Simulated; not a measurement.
Consider PbI2 in the CdI2 type structure (space group P-3m1, No. 164).

```yaml
crystal:
  lattice:
    - [4.55901, 0.00000, 0.00000]
    - [-2.27951, 3.94822, 0.00000]
    - [0.00000, 0.00000, 6.97266]
  atoms:
    - { symbol: Pb, position: [0.00000, 0.00000, 0.00000] }
    - { symbol: I, position: [0.33333, 0.66667, 0.27094] }
    - { symbol: I, position: [0.66667, 0.33333, 0.72906] }
```

Cartesian axes are those of the cell as printed.

Calculations: unnamed code, PBE-D3(BJ), PAW, cutoff 420 eV, scalar-relativistic without spin-orbit coupling.

Before the change:

The band gap is 2.18 eV and the shortest interatomic distance is 3.240 Å.

Perturbation: the symmetric strain tensor [-0.0022 -0.0165 0.0159; -0.0165 0.0206 -0.0077; 0.0159 -0.0077 -0.0076]; the atoms relax in the strained cell.

Predict the new energy relative to the base.

The energy grows by 4.2 meV/atom.

What does the calculation give for the stress after the change?

The stress (xx, yy, zz, yz, xz, xy; compression positive) amounts to (-0.02, -0.35, 0.10, -0.04, -0.32, 0.40) GPa.

Estimate the effect on the band gap.

The band gap drops by 0.05 eV, from 2.18 eV to 2.13 eV.

Predict the new largest internal atomic displacement.

The largest internal atomic displacement amounts to 0.083 Å.

Estimate the effect on the shortest interatomic distance.

The shortest interatomic distance falls by 0.015 Å (3.240 Å → 3.225 Å).

With I and Pb present, leaving out spin-orbit coupling can change the band edges. Stability against distortions was not tested.
